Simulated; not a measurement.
A structure of monoclinic ZrO2 with La and F, 48 sites off equilibrium:

```xyz
48
Lattice="10.3787 0.0000 0.0000 0.0000 10.4835 0.0000 -0.9035 0.0000 5.3024" Properties=species:S:1:pos:R:3 pbc="T T T"
La     0.7799     2.5230     3.7750
Zr     0.7838     7.6531     3.7825
Zr     6.0116     2.4240     3.7388
Zr     5.9634     7.6309     3.7471
Zr     3.5307     2.8505     1.5635
Zr     3.4883     8.0910     1.5716
Zr     8.6576     2.8424     1.4873
Zr     8.6869     8.0802     1.5523
Zr     3.0736     5.0676     4.2233
Zr     3.0475    10.2826     4.2212
Zr     8.2014     5.0552     4.2042
Zr     8.0798    10.1777     4.1849
Zr     1.2982     0.1663     1.1760
Zr     1.2787     5.5026     1.1270
Zr     6.4229     0.2310     1.0998
Zr     6.4565     5.4644     1.1232
F     -0.3761     0.5777     4.3401
O     -0.3712     6.0626     4.4381
O      4.8083     0.8592     4.4652
O      4.8159     6.1180     4.4790
O      4.7559     4.3591     0.8326
O      4.6933     9.6129     0.8573
O      9.8905     4.4039     0.8646
O      9.8443     9.6193     0.8068
O      4.2330     3.4595     3.5215
O      4.2242     8.7333     3.5030
O      9.1547     3.4342     3.4593
O      9.3661     8.6987     3.5063
O      0.0558     1.7554     1.5335
O      0.0615     7.0405     1.8153
O      5.2935     1.7765     1.8109
O      5.2264     6.9880     1.8278
O      1.5449     4.0358     5.3212
O      1.4276     9.1461     5.2268
O      6.6467     3.9012     5.1991
O      6.5758     9.1203     5.2011
O      2.8477     1.2805     0.1843
O      2.8515     6.6396     0.1222
O      8.0264     1.3296     0.0602
O      8.0431     6.6114     0.1130
O      2.5013     1.1949     2.7190
O      2.3916     6.5844     2.7967
O      7.6191     1.2271     2.7355
O      7.5761     6.5212     2.7600
O      2.0257     4.0987     2.5333
O      1.8593     9.2039     2.5901
O      6.9844     3.9785     2.5144
O      7.0453     9.1903     2.5422
```

Method: PBE (plane waves to 420 eV, PAW). No spin–orbit coupling. Its k-point mesh 2×2×4, Fermi–Dirac width 0.01 eV.

Q: What forces act on the atoms (eV/Å, in the order given), and what is the pressure?

A: 
```csv
atom,Fx,Fy,Fz
La1,0.102,0.156,-0.020
Zr2,-0.153,-0.033,0.002
Zr3,-0.139,-0.118,0.017
Zr4,-0.184,-0.050,-0.003
Zr5,0.116,0.149,-0.028
Zr6,0.209,0.113,-0.017
Zr7,0.188,-0.004,-0.035
Zr8,0.216,0.164,-0.005
Zr9,0.194,-0.138,0.083
Zr10,0.141,-0.068,0.017
Zr11,0.168,-0.119,-0.052
Zr12,0.113,-0.035,-0.048
Zr13,-0.062,0.087,-0.009
Zr14,-0.136,-0.008,-0.061
Zr15,-0.106,0.020,0.023
Zr16,-0.269,0.029,0.024
F17,-0.158,-0.119,0.079
O18,0.028,0.031,0.025
O19,-0.076,0.027,0.019
O20,-0.095,-0.068,-0.006
O21,0.126,0.083,-0.037
O22,0.016,0.018,-0.017
O23,0.006,-0.001,-0.035
O24,-0.035,-0.112,0.079
O25,0.058,0.006,-0.033
O26,0.055,-0.043,-0.063
O27,-0.179,0.130,-0.092
O28,0.014,-0.051,-0.067
O29,0.001,-0.077,0.086
O30,0.016,-0.044,0.031
O31,-0.113,0.010,0.032
O32,-0.057,0.005,0.037
O33,0.174,0.002,0.006
O34,-0.045,-0.084,0.005
O35,0.006,-0.029,-0.049
O36,0.144,-0.037,-0.133
O37,0.102,0.023,0.073
O38,-0.034,0.070,0.049
O39,-0.006,0.068,0.045
O40,-0.037,-0.012,0.028
O41,-0.116,-0.036,-0.014
O42,-0.051,-0.078,0.007
O43,-0.136,-0.060,0.031
O44,-0.017,-0.105,0.083
O45,0.028,0.075,-0.044
O46,-0.014,0.082,-0.040
O47,-0.020,0.125,-0.044
O48,0.019,0.055,0.070
```

Pressure: 3.55 GPa.
